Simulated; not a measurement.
Start of a relaxation of TiSe2 on PtS2 (PtS2 octahedral (1T); TiSe2 octahedral (1T); facing atoms over hollows or bridges; layers strained to one cell):

```yaml
crystal:
  lattice:
    - [3.54132, 0.00000, 0.00000]
    - [-1.77066, 3.06688, 0.00000]
    - [0.00000, 0.00000, 26.66000]
  atoms:
    - { symbol: S, position: [0.66667, 0.33333, 0.33758] }
    - { symbol: Pt, position: [0.00000, 0.00000, 0.38372] }
    - { symbol: S, position: [0.33333, 0.66667, 0.42986] }
    - { symbol: Se, position: [0.00000, 0.00000, 0.54614] }
    - { symbol: Ti, position: [0.66667, 0.33333, 0.60428] }
    - { symbol: Se, position: [0.33333, 0.66667, 0.66242] }
```

Method: PBE+D3(BJ) (plane waves to 420 eV, PAW). No spin–orbit coupling; the runs are not spin-polarised. Its k-point mesh 15×15×1, Fermi–Dirac width 0.05 eV. A dipole correction is on.

Held fixed: the whole cell; free forces relaxed under 0.012 eV/Å.

What does it relax into, and how much energy is released?

The energy falls by 0.021 eV, and the end has space group P3m1, which the start had and the run cannot lower; the largest move of an atom within the cell is 0.148 Å (Se6).

```yaml
crystal:
  lattice:
    - [3.54132, 0.00000, 0.00000]
    - [-1.77066, 3.06688, 0.00000]
    - [0.00000, 0.00000, 26.66000]
  atoms:
    - { symbol: S, position: [0.66667, 0.33333, 0.34235] }
    - { symbol: Pt, position: [0.00000, 0.00000, 0.38897] }
    - { symbol: S, position: [0.33333, 0.66667, 0.43537] }
    - { symbol: Se, position: [0.00000, 0.00000, 0.54154] }
    - { symbol: Ti, position: [0.66667, 0.33333, 0.59891] }
    - { symbol: Se, position: [0.33333, 0.66667, 0.65686] }
```
